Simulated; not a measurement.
## A computed series for PtS: response to strain

Base system: PtS (space group P4_2/mmc, No. 131; a = 3.4750 Å, c = 6.0674 Å). Axes: x, y, z lie along a, b, c of the conventional cell.

Strains are applied to the cell and any free atomic positions relax; under biaxial strain the out-of-plane vector relaxes too.

Calculations: plane-wave PAW DFT at the PBEsol level (unnamed code 420 eV), no spin-orbit coupling.

Notes on the quantities. pressure: mean of the normal stresses, compression positive.

| case | band gap | pressure | volume per atom | space group |
|---|---|---|---|---|
| base | 0.52 eV | 0.00 GPa | 18.32 Å³ | P4_2/mmc (No. 131) |
| biaxial strain +0.26 %, plane normal [001], relaxed out of plane | 0.53 eV | [?] | [?] | P4_2/mmc (No. 131) |
| isotropic strain +0.86 % | 0.40 eV | -3.84 GPa | 18.79 Å³ | P4_2/mmc (No. 131) |
| uniaxial strain ε_yy = −4.76 % | 0.34 eV | 7.57 GPa | 17.45 Å³ | Pmmm (No. 47) |
| uniaxial strain ε_yy = −0.98 % | 0.52 eV | 1.39 GPa | 18.14 Å³ | Pmmm (No. 47) |

Fill in the withheld entries from the trend.


- biaxial strain +0.26 %, plane normal [001], relaxed out of plane, pressure: -0.28 GPa
- biaxial strain +0.26 %, plane normal [001], relaxed out of plane, volume per atom: 18.37 Å³

Spin-orbit coupling, missing from the scalar runs, can matter with Pt. Semilocal Kohn–Sham gaps tend to fall short of experiment. Whether these cells are dynamically stable was not tested.
